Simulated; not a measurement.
# rock-salt YAs (0 0 1) on zinc-blende GaAs (0 0 1) (film strained to the substrate, started from cuts of the bulks and a machine-learned relaxation)

A periodic stack without vacuum, rock-salt YAs (0 0 1) on zinc-blende GaAs (0 0 1) (film strained to the substrate, started from cuts of the bulks and a machine-learned relaxation): substrate slab As6Ga5, film As4Y4, surface cells [[1, 0], [1, 1]] and [[1, 0], [1, 1]], film strained by -1.4 and -1.4 %, outermost planes As/As and AsY/AsY as cut, which need not be the usual terminations and can put a slab off its formula.

The start was prepared with a machine-learned potential, and the result is one local minimum, with the in-plane cell held and forces under 0.04 eV/Å; the film can end far from its bulk form.

Level of theory: PBE (plane waves to 420 eV, PAW). No spin–orbit coupling; the runs are not spin-polarised; PBE gaps are too small against experiment. Its k-point mesh 8×8×1, Fermi–Dirac width 0.05 eV.

The interface area is 16.5 Å². The period comes out as 27.38 Å and the gaps between the outermost planes at the two interfaces comes out as 2.19 and 2.19 Å. The As–Y contacts across the interfaces within 1.22 times the sum of covalent radii is 4, mean 3.14 Å and the As–As contacts across the interfaces within 1.22 times the sum of covalent radii is 2, mean 2.51 Å. The estimate of the barrier is withheld, since the Fermi level falls at or inside a band of the host, which a slab this thin can't settle.

```
CELL_PARAMETERS angstrom
      4.06102    -0.00267    -0.16976
     -0.00175     4.06015    -0.24313
     -2.52227    -2.01817    27.67485
ATOMIC_POSITIONS crystal
  As 0.89723 0.37777 0.14192
  As 0.45938 0.78532 0.03897
  As 0.10022 0.56665 0.35215
  As 0.50632 0.97305 0.24711
  As 0.28808 0.61275 0.56028
  As 0.69584 0.17530 0.45735
  Ga 0.95942 0.92512 0.19464
  Ga 0.34498 0.33065 0.08901
  Ga 0.14838 0.11337 0.40459
  Ga 0.55272 0.52038 0.29961
  Ga 0.74264 0.72736 0.51022
  As 0.94889 0.52515 0.74547
  As 0.35175 0.98973 0.64011
  As 0.08194 0.71836 0.95913
  As 0.54629 0.12230 0.85376
  Y  0.45169 0.02474 0.74819
  Y  0.85409 0.48390 0.64213
  Y  0.58773 0.21624 0.95710
  Y  0.04668 0.61959 0.85104
```
